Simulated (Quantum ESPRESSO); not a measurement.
## A self-consistent single point of GaAs (F-43m, 2 atoms in the cell) with Quantum ESPRESSO

Level of theory: revPBE, SSSP 1.1.2 efficiency (PBE) pseudopotentials (plane waves; Quantum ESPRESSO 7.5).

Input:

```fortran
&CONTROL
  calculation = 'scf'
  prefix = 'GaAs'
  outdir = './out'
  pseudo_dir = './'
  tprnfor = .true.
  tstress = .true.
/
&SYSTEM
  ibrav = 0
  celldm(1) = 7.748919904
  nat = 2
  ntyp = 2
  ecutwfc = 70
  ecutrho = 560
  occupations = 'smearing'
  smearing = 'gauss'
  degauss = 0.019992
  input_dft = 'revpbe'
/
&ELECTRONS
  conv_thr = 1.0d-10
  mixing_beta = 0.4
/
ATOMIC_SPECIES
Ga    69.7230  Ga.pbe-dn-kjpaw_psl.1.0.0.UPF
As    74.9216  As.pbe-n-rrkjus_psl.0.2.UPF
CELL_PARAMETERS {alat}
   0.000000000     0.707106781     0.707106781
   0.707106781     0.000000000     0.707106781
   0.707106781     0.707106781     0.000000000
ATOMIC_POSITIONS {angstrom}
Ga    0.000000000    0.000000000    0.000000000
As    1.449764000    1.449764000    1.449764000
K_POINTS {automatic}
8 8 8  0 0 0
```

Output (repeated stretches shortened):

```
     file Ga.pbe-dn-kjpaw_psl.1.0.0.UPF: wavefunction(s)  4S renormalized

     Message from routine setup:
     using ibrav=0 with symmetry is DISCOURAGED, use correct ibrav instead
     G-vector sticks info
     --------------------
     sticks:   dense  smooth     PW     G-vecs:    dense   smooth      PW
     Sum        2335    1159    349                73601    26133    4279

     bravais-lattice index     =            0
     lattice parameter (alat)  =       7.7489  a.u.
     unit-cell volume          =     329.0096 (a.u.)^3
     number of atoms/cell      =            2
     number of atomic types    =            2
     number of electrons       =        18.00
     number of Kohn-Sham states=           13
     kinetic-energy cutoff     =      70.0000  Ry
     charge density cutoff     =     560.0000  Ry
     scf convergence threshold =      1.0E-10
     mixing beta               =       0.4000
     number of iterations used =            8  plain     mixing
     Exchange-correlation= REVPBE
                           (   1   4   4   4   0   0   0)

     crystal axes: (cart. coord. in units of alat)
               a(1) = (   0.000000   0.707107   0.707107 )
               a(2) = (   0.707107   0.000000   0.707107 )
               a(3) = (   0.707107   0.707107   0.000000 )

     reciprocal axes: (cart. coord. in units 2 pi/alat)
               b(1) = ( -0.707107  0.707107  0.707107 )
               b(2) = (  0.707107 -0.707107  0.707107 )
               b(3) = (  0.707107  0.707107 -0.707107 )

     ./Ga.pbe-dn-kjpaw_psl.1.0.0.UPF
     Pseudo is Projector augmented-wave + core cor, Zval = 13.0
     Shape of augmentation charge: PSQ
     Using radial grid of 1205 points,  6 beta functions with:
     Q(r) pseudized with 0 coefficients

     ./As.pbe-n-rrkjus_psl.0.2.UPF
     Pseudo is Ultrasoft + core correction, Zval =  5.0
     Using radial grid of 1209 points,  4 beta functions with:
     Q(r) pseudized with 0 coefficients

     atomic species   valence    mass     pseudopotential
     Ga               13.00    69.72300     Ga( 1.00)
     As                5.00    74.92160     As( 1.00)

     24 Sym. Ops. (no inversion) found

   Cartesian axes

     site n.     atom                  positions (alat units)
         1        Ga     tau(   1) = (   0.0000000   0.0000000   0.0000000  )
         2        As     tau(   2) = (   0.3535534   0.3535534   0.3535534  )

     number of k points=    29  Gaussian smearing, width (Ry)=  0.0200
                       cart. coord. in units 2pi/alat
        k(    1) = (   0.0000000   0.0000000   0.0000000), wk =   0.0039062
        k(    2) = (   0.0883883   0.0883883  -0.0883883), wk =   0.0312500
        k(    3) = (   0.1767767   0.1767767  -0.1767767), wk =   0.0312500
   [... 26 lines left out ...]

     Dense  grid:    73601 G-vectors     FFT dimensions: (  60,  60,  60)

     Smooth grid:    26133 G-vectors     FFT dimensions: (  45,  45,  45)

     Initial potential from superposition of free atoms

     starting charge      17.9968, renormalised to      18.0000

     Self-consistent Calculation

     iteration #  1     ecut=    70.00 Ry     beta= 0.40
     Davidson diagonalization with overlap
     ethr =  1.00E-02,  avg # of iterations =  3.8

     Threshold (ethr) on eigenvalues was too large:
     Diagonalizing with lowered threshold

     Davidson diagonalization with overlap
     ethr =  2.43E-04,  avg # of iterations =  6.2

     total energy              =    -296.47545916 Ry
     estimated scf accuracy    <       0.05011776 Ry

     iteration #  2     ecut=    70.00 Ry     beta= 0.40
     Davidson diagonalization with overlap
     ethr =  2.78E-04,  avg # of iterations =  2.0

     total energy              =    -296.48117249 Ry
     estimated scf accuracy    <       0.00768140 Ry

     iteration #  3     ecut=    70.00 Ry     beta= 0.40
     Davidson diagonalization with overlap
     ethr =  4.27E-05,  avg # of iterations =  5.9

     total energy              =    -296.48408384 Ry
     estimated scf accuracy    <       0.00321772 Ry

   [... 9 blocks of this kind left out ...]

     iteration # 13     ecut=    70.00 Ry     beta= 0.40
     Davidson diagonalization with overlap
     ethr =  1.65E-12,  avg # of iterations =  4.3

     total energy              =    -296.48463767 Ry
     estimated scf accuracy    <       0.00000004 Ry

     iteration # 14     ecut=    70.00 Ry     beta= 0.40
     Davidson diagonalization with overlap
     ethr =  1.65E-12,  avg # of iterations =  9.4

     End of self-consistent calculation

          k = 0.0000 0.0000 0.0000 (  3287 PWs)   bands (ev):

    -8.7616  -8.7616  -8.7616  -8.7008  -8.7008  -6.2989   5.8859   5.8859
     5.8859   5.9314   9.6308   9.6308   9.6308

          k = 0.0884 0.0884-0.0884 (  3257 PWs)   bands (ev):

    -8.7709  -8.7589  -8.7589  -8.7008  -8.7008  -6.1369   3.9000   5.6786
     5.6786   7.1825   9.9469   9.9469  10.0005

   [... 27 blocks of this kind left out ...]

     the Fermi energy is     6.0903 ev

!    total energy              =    -296.48463767 Ry
     estimated scf accuracy    <          8.2E-12 Ry
     smearing contrib. (-TS)   =      -0.00010517 Ry
     internal energy E=F+TS    =    -296.48453250 Ry

     The total energy is F=E-TS. E is the sum of the following terms:
     one-electron contribution =    -123.45667463 Ry
     hartree contribution      =      76.55098511 Ry
     xc contribution           =     -47.44929395 Ry
     ewald contribution        =     -90.67877412 Ry
     one-center paw contrib.   =    -111.45077491 Ry

     convergence has been achieved in  14 iterations

     Forces acting on atoms (cartesian axes, Ry/au):

     atom    1 type  1   force =     0.00000000    0.00000000    0.00000000
     atom    2 type  2   force =     0.00000000    0.00000000    0.00000000

     Total force =     0.000000     Total SCF correction =     0.000000

          total   stress  (Ry/bohr**3)                   (kbar)     P=       -4.10
  -0.00002787  -0.00000000  -0.00000000           -4.10       -0.00       -0.00
  -0.00000000  -0.00002787   0.00000000           -0.00       -4.10        0.00
  -0.00000000   0.00000000  -0.00002787           -0.00        0.00       -4.10

   JOB DONE.
```

The run converged in 14 iterations.

The starting cell comes from a database of computed structures (which also holds hypothetical and non-ambient phases and stackings), without a prior relaxation at this level. Its lattice was rescaled by a random factor within 2.5 % of one. The run gives no clean gap (levels at the Fermi energy touch, overlap or are partly filled at this smearing), which alone does not show that the compound is a metal.

Cost on one core of a shared machine: roughly 3 min.
